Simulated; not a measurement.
Take MoSe2 in the 2H-MoS2 type structure (space group P6_3/mmc, No. 194; layered, stacked along the Cartesian z axis) as the base.

```xyz
6
Lattice="3.3054 0.0000 0.0000 -1.6527 2.8626 0.0000 0.0000 0.0000 13.0957" Properties=species:S:1:pos:R:3 pbc="T T T"
Mo     0.0000     1.9084     3.2739
Mo     1.6527     0.9542     9.8218
Se     0.0000     1.9084     8.1644
Se     1.6527     0.9542     1.6166
Se     1.6527     0.9542     4.9313
Se     0.0000     1.9084    11.4792
```

All numbers come from r2SCAN+rVV10 (PAW; 500 eV plane waves; no spin-orbit coupling).

One change was made to it. Results:

The band gap falls by 0.26 eV, from 0.98 eV to 0.72 eV; the c/a ratio decreases by 0.141 to 3.821; the volume per atom drops by 1.54 Å³, from 20.65 Å³ to 19.11 Å³.

Q: Which change produced these results?
(A) pressure 2.1 GPa
(B) pressure 4.5 GPa
(C) pressure 15 GPa
(D) pressure 30 GPa
(E) pressure 0.9 GPa

A: B, pressure 4.5 GPa. For comparison, the band gap in the other runs: pressure 2.1 GPa gives 0.84 eV; pressure 30 GPa gives zero; pressure 15 GPa gives 0.39 eV; pressure 0.9 GPa gives 0.91 eV.

Load acts through the strain it causes; cell and atoms are relaxed under it. No phonon test of stability was made. Competing high-pressure phases were not computed. All final runs are without spin polarisation. Gaps under 0.05 eV, about the width of the smearing, are given as zero. The zero or small gap of MoSe2 under pressure 30 GPa can change with the level of theory.
